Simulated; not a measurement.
The parent structure is SrTiO3 in the cubic perovskite structure (space group Pm-3m, No. 221).

```
CELL_PARAMETERS angstrom
      3.93649     0.00000     0.00000
      0.00000     3.93649     0.00000
      0.00000     0.00000     3.93649
ATOMIC_POSITIONS crystal
  Sr 0.00000 0.00000 0.00000
  Ti 0.50000 0.50000 0.50000
  O  0.00000 0.50000 0.50000
  O  0.50000 0.50000 0.00000
  O  0.50000 0.00000 0.50000
```

Cartesian axes are those of the cell as printed.

Calculations: PBE (PAW; 420 eV plane waves; without spin-orbit coupling), earlier PAW set.

Strains are applied to the cell and any free atomic positions relax; under biaxial strain the out-of-plane vector relaxes too.

One change was made to it. Results:

The pressure (mean of the normal stresses, compression positive) falls by 1.78 GPa (0.01 GPa → -1.77 GPa); the band gap shrinks by 0.043 eV (1.85 eV → 1.80 eV); the energy rises by 1.6 meV/atom; the smallest direct gap drops by 0.035 eV (2.20 eV → 2.16 eV).

Task: Name the change that was made.
(A) isotropic strain −1.14 %
(B) isotropic strain +0.90 %
(C) biaxial strain +0.79 %, plane normal [001], relaxed out of plane

Result: C, biaxial strain +0.79 %, plane normal [001], relaxed out of plane. For comparison, the energy relative to the base in the other runs: isotropic strain −1.14 % gives +7.9 meV/atom; isotropic strain +0.90 % gives +4.6 meV/atom.

No phonon test of stability was made. All final runs are without spin polarisation. Many cubic perovskites are stable only at high temperature; tilts and polar distortions were not tested.
